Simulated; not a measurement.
Start from KNbO3 in the cubic perovskite structure (space group Pm-3m, No. 221; a = 4.026 Å).

The values are results of PBE (plane waves to 420 eV, PAW, spin-orbit coupling left out), not measurements.

Base values:

```
Item                      Result
---------------  ---------------
Gap character    indirect, R → Γ
Volume per atom         13.06 Å³
```

Perturbation: hydrostatic tension (pressure −1 GPa).

Question: Estimate the effect on the gap character.

Answer: The gap character is still indirect, R → Γ.

Question: Estimate the effect on the volume per atom.

Answer: The volume per atom increases by 0.075 Å³ to 13.13 Å³.

Load acts through the strain it causes; cell and atoms are relaxed under it. Whether these cells are dynamically stable was not tested. Many cubic perovskites are stable only at high temperature; tilts and polar distortions were not tested. This is not the structure that KNbO3 has at room temperature and ambient pressure.

The program is a code for electronic structure.
